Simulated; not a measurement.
The parent structure is ZnSnP2 in the chalcopyrite structure (space group I-42d, No. 122).

ZnSnP₂ is taken in the tetragonal space group I-42d (No. 122), the chalcopyrite structure, Pearson symbol tI16. Cell: a = b = 5.622 Å, c = 11.281 Å, α = β = γ = 90.00°. Zn on 4a sees 4 P at 2.360 Å (tetrahedral). Sn on 4b has 4 P at 2.519 Å (tetrahedral). P on 8d is surrounded by 2 Zn at 2.360 Å and 2 Sn at 2.519 Å (tetrahedral). (Neighbours: up to the widest gap in distance over summed covalent radii, below 1.35, at either atom; cation-cation and far metal-metal contacts left out.)
(The calculation used a cell of 8 atoms; values per cell refer to that cell.)

Levels (PAW): PBEsol (420 eV, no spin-orbit coupling); r2SCAN (500 eV, scalar-relativistic without spin-orbit coupling); HSE06 (420 eV, no SOC).

At the geometry relaxed with PBEsol, these levels gave the following band gaps, in shuffled order: (a) 0.80 eV, (b) 1.29 eV, (c) 1.72 eV.

Question: Match each gap to its level.

Answer: (a) PBEsol; (b) r2SCAN; (c) HSE06.

Single points use the geometry relaxed with PBEsol. Whether these cells are dynamically stable was not tested.
